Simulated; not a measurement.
A relaxation of the atoms of CsPbI₃ (P4mm, 5 atoms in the cell) with the program.

Method: PBE (plane waves, PAW).

The change in words: one atom moved by 0.15 angstrom; relax: default → atoms; relax.f_tol: default → 0.2 eV/Å. Reference geometry:
```yaml
crystal:
  lattice:
    - [6.25855, 0.00000, 0.00000]
    - [0.00000, 6.25855, 0.00000]
    - [0.00000, 0.00000, 6.25855]
  atoms:
    - { symbol: Cs, position: [0.00000, 0.00000, 0.00000] }
    - { symbol: Pb, position: [0.50000, 0.50000, 0.50000] }
    - { symbol: I, position: [0.50000, 0.00000, 0.50000] }
    - { symbol: I, position: [0.00000, 0.50000, 0.50000] }
    - { symbol: I, position: [0.50000, 0.50000, 0.00000] }
```

Reference input (self-consistent single point, DFT, PBE, plane waves, default PAW files): basis.ecutwfc = 420 eV; kpoints.mp_grid.grid = 4 4 4; hamiltonian.xc = pbe; hamiltonian.pseudopotentials = {kind: paw} (the program's default PAW files); scf.occupations.method = fermi_dirac; scf.occupations.width = 0.01 eV. This run's input differs from it in these lines:

```diff
@@ -6,3 +6,3 @@
   atoms:
-    - { symbol: Cs, position: [0.00000000, 0.00000000, 0.00000000] }
+    - { symbol: Cs, position: [0.00000000, 0.00000000, 0.02396700] }
     - { symbol: Pb, position: [0.50000000, 0.50000000, 0.50000000] }
@@ -20,2 +20,4 @@
   occupations: { method: fermi_dirac, width: 0.01 eV }
+relax:
+  f_tol: 0.2
 output:
```

Log, with long lists cut:

```
   [... SCF lines of the steps left out ...]
relax step   1: F+E_penalty+E_count = -40120.89532547 eV  Δ(F+E_penalty+E_count) = +0.000e0 eV  max|allowed force component| = 1.048e-2 eV/Å  Δτ_max = 0.0000 Å  (6 SCF iters, dr2 threshold 1.00e-4 eV, accepted)
relax step   2: F+E_penalty+E_count = -40120.89532547 eV  Δ(F+E_penalty+E_count) = -3.885e-9 eV  max|allowed force component| = 1.044e-2 eV/Å  Δτ_max = 0.0000 Å  (2 SCF iters, accepted)
the relaxation is at rest under the 8 symmetry operations that the run kept from its start: a minimum is not shown …
Stability not checked: this state was not tested for a lower state beside it, because too few of the mixer's solves of this state at the end of the SCF gave a …
Free energy (F): -40120.895325 eV
Internal energy: -40120.895325 eV  (E = F + TS)
E sigma→0 (E₀):  -40120.895325 eV
Fermi energy:    5.123057 eV
--- Forces (eV/Å), atoms counted from 1 ---
  atom   1  Cs    -0.00000000     0.00000000    -0.01044499
  atom   2  Pb    -0.00000000     0.00000000     0.00960905
   [... lines left out ...]
--- Relaxed structure (2 steps of the walk, 2 accepted, 0 SCFs on fresh bases) ---
  F+E_penalty+E_count = -40120.89532547 eV   max|allowed force component| = 1.044e-2 eV/Å
  atoms:
    - { symbol: Cs, position: [0.0, 0.0, 0.023967] }
    - { symbol: Pb, position: [0.5, 0.5, 0.5] }
    - { symbol: I, position: [0.5, 0.0, 0.5] }
    - { symbol: I, position: [0.0, 0.5, 0.5] }
    - { symbol: I, position: [0.5, 0.5, 0.0] }
```

The run converged.  The full log also holds: “iter 5 did not close the SCF: its close was put off for the readings that it lacked (scf_convergence_deferred on its scf_iter line)”.

Summary of the result:
| Item | Result |
|---|---|
| Free energy E − TS (on the zero of these files) | -40120.8953 eV |
| Top of the valence band (on the code's own zero) | 4.49 eV |
| Gap on the k-point mesh | 1.28 eV |
| Pressure | 1.25 GPa |
| Largest force (vector length) | 0.010 eV/Å |
| Relaxation steps | 2 |

The starting cell has typed, rounded lattice constants, without a prior relaxation at this level. Its lattice was rescaled by up to half a per cent. For this run, on top of that: one atom moved by 0.15 angstrom. Spin-orbit coupling is off. The largest force at the start, 0.010 eV/Å, was already below the loose threshold of 0.2 eV/Å, so no atom moved: the end is the cubic perovskite with Cs still displaced by 0.15 angstrom, not a minimum. The program's pressure includes its estimate of the finite-basis (Pulay) stress.

Cost on one core of a shared machine: roughly 30 s.

Keys are those of the program.
